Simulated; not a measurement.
# Short convergence ladders for SrTe (Fm-3m, 2 atoms in the cell)

```
SrTe
1.0
    0.00000     3.33999     3.33999
    3.33999     0.00000     3.33999
    3.33999     3.33999     0.00000
Sr Te
1 1
Cartesian
  0.00000   0.00000   0.00000
  3.33999   3.33999   3.33999
```

Base method: LDA (PW92), default PAW files made with PBE (plane waves).

Base settings: basis.ecutwfc = 420 eV; kpoints.mp_grid.grid = 7 7 7; hamiltonian.xc = lda; hamiltonian.pseudopotentials = {kind: paw} (the program's default PAW files); scf.occupations.method = fermi_dirac; scf.occupations.width = 0.05 eV.

The count of work is k-points × plane waves × bands × iterations; it is no time. Core times come from one kind of shared machine, to one figure; runs under 30 s give none.

**The force threshold of a relaxation**

On SrTe (I4mm, 2 atoms in the cell): one atom moved by 0.15 angstrom.

In this ladder: relax = atoms.

The mesh stays at the base's, so the ladder's end is converged at best in this setting alone.

Only quantities that move along the ladder and can be compared are tabulated.

```tsv
relax.f_tol	free energy less the last step's (meV/atom)	largest force left (eV/Å)	relaxation steps
0.2 eV/Å	0.64	0.0750	2
0.1 eV/Å	0.64	0.0750	2
0.05 eV/Å	0.00	0.0017	3
0.03 eV/Å	0.00	0.0017	3
0.02 eV/Å	0.00	0.0017	3
0.01 eV/Å	0.00	0.0017	4
0.005 eV/Å	0.00	0.0017	4
0.002 eV/Å	0.00	0.0017	4
0.001 eV/Å	0.00	0.0000	5
```

Coarsest relax.f_tol that holds the free energy within 0.05 meV/atom of the last step, with all finer ones: 0.05 eV/Å; the step before is off by 0.64 meV/atom.

Coarsest relax.f_tol that holds the largest force left within 0.01 eV/Å of the last step, with all finer ones: 0.05 eV/Å; the step before is off by 0.075 eV/Å.

Two neighbours can agree and both be off: 0.2 eV/Å and 0.1 eV/Å differ by 0.00 meV/atom in the free energy, yet lie about 0.64 meV/atom from the last step.

**The size of the supercell around a displaced atom**

On SrTe (Fm-3m, 4 atoms in the cell), and larger cells.

Steps: 2 x 1 x 1 supercell, one Te atom moved by 0.02 angstrom along z; 2 x 2 x 1 supercell, one Te atom moved by 0.02 angstrom along z; and so on, with the mesh thinned in proportion.

Only quantities that move along the ladder and can be compared are tabulated.

| atoms | largest change of a force by the displacement (eV/Å) | count of work / last | core time / last (rough) |
|---|---|---|---|
| 4 | 0.0577 | 0.077 | 0.04 |
| 8 | 0.0651 | 0.11 | 0.07 |
| 16 | 0.0643 | 0.16 | 0.1 |
| 36 | 0.0671 | 1.0 | 1 |

Smallest size that holds the largest change of a force by the displacement within 0.005 eV/Å: not settled: the last two steps still differ by 0.0028 eV/Å, over half the tolerance, so the ladder does not show it.

On the base run: the starting cell has typed, rounded lattice constants, without a prior relaxation at this level. Its lattice was rescaled by up to half a per cent.

Keys are those of the program.
